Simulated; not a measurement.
Consider this model of liquid or glassy (it is in mid-quench) IGZO (In$_{12}$Ga$_{6}$Zn$_{6}$O$_{33}$). The frame is taken from the quench, at a set temperature of 1035 K (mean kinetic temperature of the ramp that ends there 1027 K), run with the CHGNet potential and a short-range wall. O atoms were pushed apart under 1.9 Å during the dynamics, to hinder bonds among them. The volume is set by the preparation, not predicted. It is a model cell: composition and starting density were chosen by hand, and all elements were melted together. The stretch lasted under a few ps.

```
CELL_PARAMETERS angstrom
      9.28887     0.00000     0.00000
      0.00000     9.28887     0.00000
      0.00000     0.00000     9.28887
ATOMIC_POSITIONS crystal
  In 0.98942 0.82045 0.42960
  In 0.65693 0.01539 0.03732
  In 0.64275 0.98049 0.64752
  In 0.61853 0.41295 0.17432
  In 0.33325 0.53509 0.39139
  In 0.60916 0.36079 0.82366
  In 0.30894 0.05939 0.91336
  In 0.12276 0.67112 0.72291
  In 0.75161 0.68262 0.88943
  In 0.09111 0.66392 0.07784
  In 0.44282 0.69848 0.09155
  In 0.68444 0.58414 0.51673
  Ga 0.83094 0.14270 0.37168
  Ga 0.89174 0.28065 0.04553
  Ga 0.94495 0.36843 0.66320
  Ga 0.99433 0.01938 0.78573
  Ga 0.51173 0.21426 0.47759
  Ga 0.04425 0.99803 0.13447
  Zn 0.23467 0.35094 0.11325
  Zn 0.36201 0.94056 0.27753
  Zn 0.96038 0.46840 0.32187
  Zn 0.23361 0.98791 0.56449
  Zn 0.28048 0.32411 0.71042
  Zn 0.44278 0.73375 0.75980
  O  0.29361 0.74118 0.25116
  O  0.05144 0.85719 0.65817
  O  0.43806 0.03098 0.10566
  O  0.28811 0.70003 0.91581
  O  0.18351 0.99991 0.33757
  O  0.96407 0.81399 0.18836
  O  0.58201 0.60697 0.33402
  O  0.58050 0.21860 0.66118
  O  0.85194 0.45147 0.13765
  O  0.29391 0.72569 0.58081
  O  0.11183 0.95976 0.93666
  O  0.34246 0.33808 0.51675
  O  0.67884 0.24045 0.00757
  O  0.91391 0.31709 0.46717
  O  0.58981 0.52217 0.97067
  O  0.82637 0.09625 0.17162
  O  0.14476 0.49546 0.24149
  O  0.32537 0.29395 0.90434
  O  0.10907 0.46159 0.64964
  O  0.97299 0.60645 0.88585
  O  0.93838 0.23293 0.82934
  O  0.63817 0.74091 0.68380
  O  0.64977 0.78173 0.06236
  O  0.06879 0.20891 0.09004
  O  0.48902 0.93691 0.82484
  O  0.66061 0.24463 0.35253
  O  0.83572 0.98164 0.47887
  O  0.18212 0.10820 0.71069
  O  0.39425 0.48489 0.15809
  O  0.78636 0.96553 0.84887
  O  0.77137 0.46293 0.71186
  O  0.45858 0.01630 0.46256
  O  0.90936 0.62368 0.48506
```

These are PBE, scalar-relativistic without spin-orbit coupling (plane waves to 420 eV, PAW) values and carry that method's errors. Sampling: the zone centre alone; Fermi-Dirac width 0.1 eV; no spin polarisation.

Task: What static pressure (without the ions' kinetic part) does the frame have on this sampling and cutoff?

Result: -1.18 GPa

Task: What forces act on the atoms?

Result: 
```tsv
atom	Fx	Fy	Fz
In1	0.12	0.74	-0.68
In2	-0.63	-1.12	-0.53
In3	-0.15	-0.27	1.06
In4	0.30	-0.08	0.24
In5	-0.34	1.51	-0.27
In6	-0.66	-1.35	0.87
In7	1.43	0.52	-0.60
In8	1.03	-2.07	1.08
In9	0.77	-0.04	-0.21
In10	0.72	-0.21	-0.11
In11	0.79	-0.14	-0.91
In12	1.99	0.24	1.79
Ga13	0.22	1.56	0.05
Ga14	-0.79	-1.13	-1.59
Ga15	-1.27	-1.39	0.66
Ga16	-0.98	1.16	0.13
Ga17	-1.90	0.02	-0.15
Ga18	-0.44	1.07	0.43
Zn19	0.08	-0.60	-1.22
Zn20	1.18	0.15	0.12
Zn21	-0.65	-0.19	1.26
Zn22	1.09	-0.89	-1.70
Zn23	-1.42	-0.03	-0.08
Zn24	-1.36	0.78	-0.36
O25	-0.06	0.09	-0.11
O26	-1.53	2.69	-1.11
O27	-0.33	-0.02	0.21
O28	-0.32	-0.39	0.00
O29	-3.19	0.18	0.53
O30	0.74	0.60	0.36
O31	-0.99	-1.20	-0.33
O32	0.44	-1.26	0.24
O33	-0.45	0.08	0.57
O34	1.07	-0.77	-0.09
O35	-0.78	-1.05	2.61
O36	1.66	0.29	-1.72
O37	-0.14	1.12	-0.41
O38	-0.02	-1.44	-0.71
O39	0.40	1.12	-1.20
O40	2.29	-0.56	0.70
O41	-0.76	0.37	0.00
O42	0.63	-0.21	0.62
O43	1.99	0.04	0.31
O44	-0.30	0.94	1.08
O45	-0.20	0.02	-0.71
O46	0.37	-0.70	-0.50
O47	-0.14	0.94	0.34
O48	1.90	-0.47	1.10
O49	-0.64	0.58	-0.46
O50	-1.68	1.32	-0.72
O51	-0.93	-0.10	0.94
O52	0.03	0.83	0.28
O53	0.76	-2.09	1.17
O54	1.43	-0.40	-1.30
O55	-0.48	1.25	-1.05
O56	0.27	0.27	0.94
O57	-0.18	-0.30	-0.85
```
(forces in eV/Å)
